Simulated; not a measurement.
Surface energy of faces of hexagonal (lonsdaleite) Ge in PBE and in LDA, in the program (plane waves, PAW). Symmetric slabs relaxed with PBE from ideal cuts in 1x1 cells (the lowest computed cut and spin start of each face; real faces may reconstruct in larger cells); LDA values are single points on them, with the bulk at the same level. No spin-orbit coupling, no U.

```
face                            PBE (J/m²)  LDA (J/m²)
------------------------------  ----------  ----------
(0001)                                1.07        1.24
(10-10)                               0.90        1.03
(10-11) (2 Ge–Ge bonds formed)        0.96           ?
(10-12)                               1.09        1.35
(11-20)                               1.02        1.18
(11-21)                               1.03        1.26
(11-22) (4 Ge–Ge bonds formed)        0.94        1.12
(20-21)                               0.95        1.16
(21-30)                               1.00        1.15
```

Question: Fit a straight line y = a·x + b by least squares to the 8 complete rows (x: PBE (J/m²); y: LDA (J/m²)).

Answer: the means are x̄ = 1.0000 and ȳ = 1.1863; Σ(x − x̄)² = 0.030400 and Σ(x − x̄)(y − ȳ) = 0.041500, so a = 1.365 and b = ȳ − a·x̄ = -0.179. The largest residual is 0.042.

Question: What does the line predict for the withheld row, (10-11) (2 Ge–Ge bonds formed), and what did the calculation give?

Answer: the line gives 1.13; the calculation gave 1.14, a miss of 0.01, of the size of the fitted rows' scatter and rounding.

The program is a quantum-chemistry and plane-wave code.
